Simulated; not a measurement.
Surface: Si(100) surface of dimers buckled in the p(2x2) pattern, one row of 4 dimers, 5 layers, bottom layer H-capped and fixed; cell 7.7 x 15.3 Å; about 6 Å thick over the host's atoms, 24 atoms held; the lower dihydride is canted and the layers over it are shifted sideways by a few tenths of an Å, alike in all states. Level of theory: PBE-D3(BJ) (plane waves to 420 eV, PAW). k mesh 2 x 1 x 1. The slab states were run without spin polarisation. A thicker slab, a larger cell or a denser mesh can move such energies by a tenth of an eV or more. Barriers come from a climbing-image nudged elastic band between relaxed ends, or a saddle search from its top (force threshold 0.05 eV/Å), without zero-point or thermal terms. A partial Hessian shows a single imaginary mode at the top, within the atoms moved. The ends were relaxed from one prepared geometry each.

Step: the adsorbed fragment of NH3 loses a further H to the nearest free site. It starts from the product of an earlier step (NH3 dissociates at its N-H bond, N on Si and H on Si (intradimer)). Bonds to break: N(a0)-H(a2). Bonds to form or keep: Si(3)-H(a2).

Relaxed start, atoms near the reaction:

```
atom    x (Å)   y (Å)  z (Å)
------  -----  ------  -----
Si(1)   1.994   4.462  7.175
Si(2)   3.800   0.643  7.179
Si(3)   4.222   4.497  7.878
Si(4)   1.065   2.444  6.425
Si(5)   1.051   6.452  6.387
Si(6)   4.693   2.672  6.429
Si(7)   4.686   6.334  6.418
Si(8)   2.875   2.451  4.894
Si(9)   2.907   6.303  4.901
Si(10)  6.708   2.544  5.162
Si(11)  6.695   6.365  5.147
Si(28)  1.766   8.320  7.628
Si(30)  4.196   8.314  7.600
Si(31)  4.224  12.119  7.869
Si(34)  4.677  10.284  6.405
N(a0)   4.998   8.309  9.143
H(a1)   1.185   8.306  9.012
H(a2)   4.937   7.474  9.724
H(a3)   4.958   9.151  9.714
```

### Question
What does the calculation give for this step?

### Answer
Barrier 2.04 eV forward and 0.36 eV back, reaction energy +1.68 eV.

### Question
How long are the bonds that change, at the top of the path?

### Answer
```
pair         start (Å)  top (Å)  end (Å)
-----------  ---------  -------  -------
Si(3)-H(a2)       3.58     1.58     1.49
N(a0)-H(a2)       1.02     1.92     3.49
```
